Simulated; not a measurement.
Cell and atoms of amorphous germanium oxide (Ge40O80):

```xyz
120
Lattice="12.4085 0.0000 0.0000 0.0000 12.4085 0.0000 0.0000 0.0000 12.4085" Properties=species:S:1:pos:R:3 pbc="T T T"
Ge     9.2317     7.3275     4.9342
Ge    12.0510     0.3419     3.3938
Ge     5.5729     3.8571     8.7157
Ge    12.3624     2.0709     8.5154
Ge     3.1319     2.0391     9.6236
Ge     9.1892    10.8648    11.9929
Ge     8.7738     5.4707     0.9205
Ge     6.9529    12.0379     5.0745
Ge    11.3703     0.8250    11.2000
Ge    10.5351     3.5952    10.2453
Ge     4.5846    10.2080     4.0472
Ge     4.1681     0.8370     4.4320
Ge     4.1115     6.2552     2.4789
Ge    11.5469     8.1093     3.0379
Ge     5.0287     8.8515     1.1332
Ge     0.7311     6.7061    11.7438
Ge     8.9356     0.1361     2.4032
Ge     2.0482     8.0439     4.2856
Ge     2.3350     9.4441    11.8781
Ge    11.6383     5.1445     1.8253
Ge     1.9273     0.5286     7.0059
Ge     7.2572     2.3040     0.4336
Ge    11.7753    11.2731     6.2665
Ge     4.9120     3.2413     2.4673
Ge     0.2345     3.4190     4.3222
Ge    10.9788     5.1242     6.3407
Ge     4.2566     8.7544     9.4777
Ge     9.5400     6.1679     8.8078
Ge     9.0109    12.0479     7.6934
Ge     4.2303     6.4912     8.1433
Ge     1.3300    12.2716     0.6987
Ge     9.7881     9.0410     7.4062
Ge    10.6846     8.1910     0.1517
Ge     1.5937     5.5358     6.3963
Ge     7.8328     2.0189     9.6961
Ge     6.8801     5.5441     3.5070
Ge     4.4176     0.8047    12.3039
Ge     7.5044     5.1244    10.6203
Ge     1.2719     4.0022    10.5621
Ge     6.1932    10.5848    11.3835
O     11.9525     6.3841     3.0673
O     10.5571     0.8301     2.5524
O      8.5956     3.6513    10.0591
O      1.4880     5.7515    10.4432
O     11.5714    11.4832     4.5262
O      8.9837    10.3706     8.2662
O      5.4510     9.3640     2.7626
O      0.5379     8.8628     3.8645
O      2.7339     9.3978    10.1451
O     10.8860     3.0101     8.5627
O      0.1971     1.0393     0.0432
O      8.2095     6.2078    11.7894
O      9.8567     8.3503     3.6129
O     10.1809     6.7226     0.9897
O      7.6421     6.2020     2.0802
O      7.6243    12.3664     6.6607
O     10.2088     7.7856     8.5725
O      5.5196    11.8492     0.0712
O      0.4019     5.4418     0.5116
O      0.0646     5.3482     7.2726
O      5.9095     4.3880    10.4118
O      8.8410    11.1818     1.2943
O      2.8131     5.5318     7.6739
O      9.5590     5.1032     7.3751
O      6.3630     9.1663     0.0286
O      5.9103     1.0226     4.7238
O      1.6233     4.2513     5.1338
O      8.8424     0.7346     9.0743
O      7.8123     6.1692     9.1948
O      7.7941    11.1689    10.9489
O      5.8987    10.5960     5.1945
O      1.9068     7.8314     0.0289
O      2.9407     0.6431     0.8174
O      3.9269     4.5798     1.8862
O     10.7721     6.6653     5.4923
O      7.5951     3.9975     0.2852
O     11.5800     8.9819     1.4770
O     10.6194     0.0119     7.0318
O     10.5176     5.3997    10.1034
O      2.6302     2.9965    11.1143
O     10.0451     4.3317     1.5206
O      3.6682     9.8409     0.5669
O      5.5227     5.3208     7.6944
O      0.4957     1.6521     4.2333
O     11.3040     9.6150     6.6705
O      4.4090     6.9906     9.8970
O      5.3893     2.1810     0.9298
O      8.0046     6.0125     4.8005
O      1.1011    11.3897     6.7015
O     10.6511    11.6317    11.4174
O      3.8154     2.2529     3.4170
O      7.1324     1.5146    11.2631
O      1.3605     3.1444     8.9469
O      3.2911     9.2352     4.7302
O     10.0743     2.0493    11.2038
O      8.6260     8.4251     6.1989
O      4.3533     1.0867    10.5858
O     11.1251     3.7585     5.2235
O      3.8636    11.7565     3.5207
O     12.2229     0.7027     9.6364
O      4.0252     3.0832     8.5172
O      5.2936     6.2937     3.8224
O      3.2714     0.9255     5.9412
O      6.4365     3.7877     3.2289
O      8.3014    11.9278     3.9322
O      6.7430     2.5448     8.3940
O      4.2526     8.2703     7.7207
O      9.4133     9.1276    11.8262
O      7.9293     1.4752     1.8098
O      2.5633     0.6149     8.6664
O      1.7947     7.1674     5.7756
O      0.8342    11.9411     2.3562
O      5.4431    10.0353     9.8633
O      1.2512    10.8250    12.0778
O      0.5319     1.6514     6.9088
O     11.8073     7.7604    11.2478
O     12.1146     3.4709    11.1407
O      0.0953     3.7833     2.6145
O      2.5863     6.9603     2.9757
O      4.7440     7.1140     1.0696
```

Method: PBE, scalar-relativistic without spin-orbit coupling (plane waves to 420 eV, PAW).

A CHGNet melt-quench gave the starting glass, which DFT then relaxed. O atoms were pushed apart under 1.9 Å during the dynamics, to hinder bonds among them. The hot cell started wider than the set density and was brought back towards it in steps. It is the lowest in DFT energy of 4 quenches. It is a model cell: composition and starting density were chosen by hand, and all elements were melted together. No dispersion term was used. Its density started from a set value of 3.90 and ended at 3.64 g/cm³. Cooling (nominally 170 K/ps over its main leg) ran many orders faster than in experiment, which tends to leave more defects and strain. A cell of this size samples the disorder only roughly. The volume was free in the relaxation, at fixed shape. Stress components on the final sampling reach 1.0 GPa. Cycles of charging lowered its energy after that relaxation.

Neighbours within Ge-Ge 2.81 Å, Ge-O 2.44 Å, O-O 1.58 Å count as bonded. Two cations that share two anions don't count as bonded, nor two that share one unless they lie closer than Ge-Ge 2.57 Å.

### Question
Give the coordination numbers, mean bond lengths and angles.

### Answer

The mean coordination of Ge by anions is 4.12 (35 with 4, 5 with 5) and the mean coordination of O is 2.06 (75 with 2, 5 with 3). The mean Ge-O bond comes out as 1.795 Å (spread 0.078 Å, 165 counted) and the bond angle at Ge is mean 108.8°, spread 12.5°. The bond angle at O is mean 124.2°, spread 12.6°.

### Question
Which atoms depart from the most common coordination of their element?

### Answer
Ge5 has 5 (O101 1.76 Å, O110 1.81 Å, O97 1.82 Å, O80 1.84 Å, O93 2.19 Å); Ge7 has 5 (O55 1.78 Å, O52 1.80 Å, O81 1.81 Å, O54 1.88 Å, O76 1.99 Å); Ge10 has 5 (O79 1.81 Å, O50 1.82 Å, O117 1.82 Å, O95 1.88 Å, O43 1.95 Å); Ge20 has 5 (O41 1.78 Å, O59 1.79 Å, O118 1.80 Å, O81 1.81 Å, O54 2.30 Å); Ge38 has 5 (O52 1.74 Å, O61 1.77 Å, O69 1.79 Å, O43 1.92 Å, O76 2.36 Å); O43 has 3 (Ge35 1.84 Å, Ge38 1.92 Å, Ge10 1.95 Å); O54 has 3 (Ge33 1.76 Å, Ge7 1.88 Å, Ge20 2.30 Å); O76 has 3 (Ge22 1.73 Å, Ge7 1.99 Å, Ge38 2.36 Å); O87 has 3 (Ge24 1.93 Å, Ge22 1.94 Å, Ge37 1.98 Å); O93 has 3 (Ge4 1.82 Å, Ge39 1.83 Å, Ge5 2.19 Å).

### Question
List the pairs of like atoms that count as bonded by the rules above.

### Answer
There are none by these rules.
